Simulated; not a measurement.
The reference is TaN in the rock salt structure (space group Fm-3m, No. 225; a = 4.417 Å). Axes: x, y, z lie along the cube axes.

Now apply this change: strain tensor (xx, yy, zz, yz, xz, xy) = (+0.45, −0.19, −1.74, +0.90, −0.20, −0.33) %, atoms relaxed at fixed cell.

Levels (PAW): PBE (420 eV, spin-orbit coupling left out); r2SCAN (500 eV, scalar-relativistic without spin-orbit coupling).

The geometry is relaxed with PBE.

| Quantity | Result |
|---|---|
| PBE pressure | 5.5 GPa |

With r2SCAN at the same geometry, the pressure drops by 4.8 GPa (5.5 GPa → 0.7 GPa).

Single points use the geometry relaxed with PBE. Their cutoffs differ, which shifts pressures a little. Stability against distortions was not tested. The final runs are not spin-polarised. This is not the structure that TaN has at room temperature and ambient pressure.
